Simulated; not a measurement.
BaAl₄ (I4/mmm, No. 139), treated with r²SCAN (PAW).

Settings: plane-wave cutoff 560 eV, 18×18×18 k mesh, Fermi–Dirac smearing 0.05 eV, scalar-relativistic PAW data made under PBE.

Computed at the level's own relaxed cell.

What does this level give for the equilibrium lattice constant a, lattice parameter c and bulk modulus?


equilibrium lattice constant a: 4.567 Å
lattice parameter c: 11.329 Å
bulk modulus: 54.4 GPa

The run finds no gap.

Note: the bulk modulus comes from volumes at which shape and atoms were relaxed.

Spin–orbit coupling is not included.

Computed values are for the static lattice.

The result took around 40 core-minutes (rough).

The program is a first-principles code.
